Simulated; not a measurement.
Step 2 of the relaxation of Co interstitial in tetragonal ZrO2, charge +1: positions (Å) and forces (eV/Å). Level of theory: PBE, PAW (plane waves to 420 eV). 2×2×2 shifted k-points, spin-polarised from a moment of 2 μB. The relaxation began from host sites, with small random moves. Other starts of this defect can end lower.

```
97
Lattice="7.2421 7.2421 0.0000 -7.2421 7.2421 0.0000 0.0000 0.0000 10.5658" Properties=species:S:1:pos:R:3:forces:R:3 pbc="T T T"
Zr     0.0046    -0.0348    -0.1498   -0.2420    0.2597    0.6201
Zr    -1.8759     1.8917     2.6366    0.0059   -0.2688    0.0164
Zr     1.9298     1.9279     2.6321   -0.5063   -0.8057    0.3613
Zr    -0.0061     3.6244    -0.0069   -0.0561   -0.4356    0.1836
O     -0.0366     1.7635     1.0376    0.1816    0.1627   -0.4427
O     -0.0228     1.7896     3.6034    0.2820    0.1996    0.1548
O     -1.8194     3.6643     1.5895   -0.0747   -0.2466    0.1741
O     -1.7997     3.6444     4.2837   -0.1226   -0.2889   -0.2483
O      1.8143     3.6651     1.5854    0.0327   -0.0420    0.0964
O      1.7967     3.5846     4.2678    0.0777   -0.1104   -0.1204
O     -0.0053     5.4337     1.0066    0.0434    0.1440    0.2418
O      0.0036     5.4269     3.6783    0.0748    0.0496    0.0090
Zr     0.0298    -0.0177     5.3855    0.0023    0.0602   -0.7408
Zr    -1.8157     1.8154     7.9189   -0.1196    0.0652    0.1588
Zr     1.8129     1.8261     7.9321    0.1094   -0.0462   -0.0565
Zr    -0.0022     3.6480     5.3233    0.0300   -0.2720   -0.2700
O      0.0065     1.8402     6.3188   -0.0668   -0.2731    0.1438
O     -0.0059     1.8267     8.9546    0.1042   -0.2775   -0.1233
O     -1.8200     3.6244     6.9094    0.0375   -0.0043   -0.0878
O     -1.8057     3.6168     9.5432   -0.0942   -0.0225   -0.1109
O      1.8207     3.6249     6.9119   -0.0107    0.1214   -0.1059
O      1.8019     3.6156     9.5524    0.0776   -0.0236   -0.1665
O     -0.0030     5.4352     6.3401    0.0230   -0.0597   -0.1252
O      0.0003     5.4260     8.9537   -0.0171   -0.0747    0.0226
Zr    -3.6183     3.6152    -0.0213    0.0389    0.0101   -0.0290
Zr    -5.3141     5.3572     2.6281   -0.5554    0.3990    0.3127
Zr    -1.7920     5.4463     2.6464   -0.0044    0.0924   -0.0178
Zr    -3.5797     7.2371    -0.0360   -0.2383    0.0899    0.3270
O     -3.6032     5.4361     0.9997   -0.2584   -0.1111    0.2755
O     -3.5731     5.4403     3.6949   -0.0901   -0.1130   -0.1730
O     -5.3993     7.2501     1.6733    0.3381   -0.0205    0.1540
O     -5.4488     7.2544     4.3224    0.7078   -0.1096    0.3483
O     -1.8138     7.2425     1.6044    0.1058   -0.0127    0.0194
O     -1.8004     7.2396     4.2713    0.2771   -0.0156   -0.1138
O     -3.6167     9.0446     1.0072   -0.1367    0.2659    0.1874
O     -3.5792     9.0365     3.6843    0.1651    0.2525   -0.1040
Zr    -3.6239     3.5994     5.2980   -0.0602    0.1976    0.1061
Zr    -5.4148     5.4265     7.9274    0.0763   -0.0082   -0.1681
Zr    -1.8002     5.4335     7.9239   -0.0565   -0.1330    0.1063
Zr    -3.5837     7.2343     5.3254   -0.7386    0.0666   -0.4877
O     -3.6240     5.4202     6.3089    0.0117   -0.0457    0.1748
O     -3.6137     5.4201     8.9472    0.1162    0.0156    0.0181
O     -5.4083     7.2452     6.9149   -0.3112   -0.0601    0.2173
O     -5.3861     7.2423     9.5163   -0.2706   -0.0822   -0.0571
O     -1.8042     7.2401     6.9093   -0.1481   -0.0284   -0.1129
O     -1.7931     7.2438     9.5245   -0.1097   -0.0114   -0.0102
O     -3.6216     9.0543     6.3061    0.0545    0.0746    0.1697
O     -3.6192     9.0650     8.9468    0.0929   -0.0283   -0.0175
Zr     3.6199     3.6266    -0.0161    0.1029   -0.0513   -0.0971
Zr     1.7857     5.4568     2.6379   -0.1615   -0.0084   -0.0415
Zr     5.3266     5.3641     2.6861    0.4722    0.2683   -0.4075
Zr     3.5587     7.2402    -0.0345    0.6569    0.0164    0.1307
O      3.6000     5.4445     0.9889    0.1083   -0.1142    0.4785
O      3.5434     5.4142     3.7147    0.3735   -0.0997   -0.2054
O      1.7952     7.2459     1.6109    0.0010   -0.0623   -0.0723
O      1.8072     7.2407     4.2703   -0.1119    0.0001   -0.1890
O      5.4209     7.2467     1.6522   -0.6170   -0.1122    0.5218
O      5.4571     7.2124     4.2960   -0.8685   -0.0151    0.5591
O      3.5940     9.0388     0.9887    0.1217    0.2131    0.4078
O      3.5782     9.0558     3.7111    0.3003    0.1271   -0.2101
Zr     3.6215     3.6284     5.3022   -0.0134   -0.2260    0.0314
Zr     1.8080     5.4369     7.9261   -0.0149   -0.0095    0.0184
Zr     5.4121     5.4224     7.9060   -0.0926   -0.0395    0.1785
Zr     3.6189     7.2408     5.2873    0.4033    0.0802    0.0570
O      3.6117     5.4315     6.3104    0.0801   -0.0202    0.1157
O      3.6201     5.4287     8.9403   -0.2344   -0.0286    0.0208
O      1.8010     7.2449     6.9129    0.0591   -0.0714   -0.1246
O      1.7759     7.2417     9.5120    0.2263    0.0187    0.1048
O      5.4007     7.2411     6.9314    0.3310   -0.0518   -0.1260
O      5.3967     7.2326     9.5511    0.0528    0.0220   -0.2999
O      3.6196     9.0453     6.3216    0.0164    0.0615   -0.0506
O      3.6204     9.0478     8.9381   -0.1809    0.0620    0.0949
Zr     0.0003     7.2464    -0.0044   -0.1829    0.0464    0.0895
Zr    -1.7832     9.0338     2.6305    0.0293    0.1698    0.0607
Zr     1.8113     9.0316     2.6496   -0.2754    0.2554   -0.1124
Zr     0.0001    10.8620    -0.0225   -0.2261    0.2875    0.4628
O      0.0054     9.0642     1.0160   -0.0467   -0.2622    0.0348
O      0.0106     9.0429     3.6738   -0.0006   -0.0012    0.0530
O     -1.8018    10.8439     1.6067   -0.2799    0.0124    0.1496
O     -1.7892    10.8604     4.2792   -0.2514    0.2449   -0.1573
O      1.8118    10.8403     1.6075    0.1815   -0.0669   -0.0388
O      1.7913    10.8981     4.2614    0.2142    0.0139    0.0245
O     -0.0206    12.6971     1.0074    0.2282    0.0443   -0.4781
O     -0.0185    12.7135     3.5623    0.3577    0.0024    0.3153
Zr     0.0063     7.2285     5.2926   -0.0215    0.0061   -0.0879
Zr    -1.8118     9.0548     7.9215   -0.1481    0.0455    0.1064
Zr     1.8014     9.0528     7.9354    0.1331   -0.0508   -0.1033
Zr     0.0075    10.8022     5.3265   -0.0049    0.3182   -0.3735
O     -0.0018     9.0176     6.3307    0.0215    0.3091   -0.0176
O     -0.0102     9.0553     8.9446    0.0808    0.1133    0.1017
O     -1.8189    10.8557     6.8922    0.0174   -0.0656    0.0117
O     -1.8164    10.8594     9.5384    0.0710    0.0445   -0.1175
O      1.8185    10.8609     6.9136   -0.0335   -0.2667   -0.1215
O      1.8060    10.8677     9.5446    0.0638    0.0161   -0.1425
O      0.0138    12.6218     6.3118   -0.0769    0.3543    0.0261
O     -0.0131    12.6649     8.9224    0.2061    0.2351    0.0740
Co    -0.0072     0.0409     2.5396    0.1541   -0.2598   -1.3642
```

The cell's energy here lies 0.98 eV above the relaxed end, reached after 9 steps.
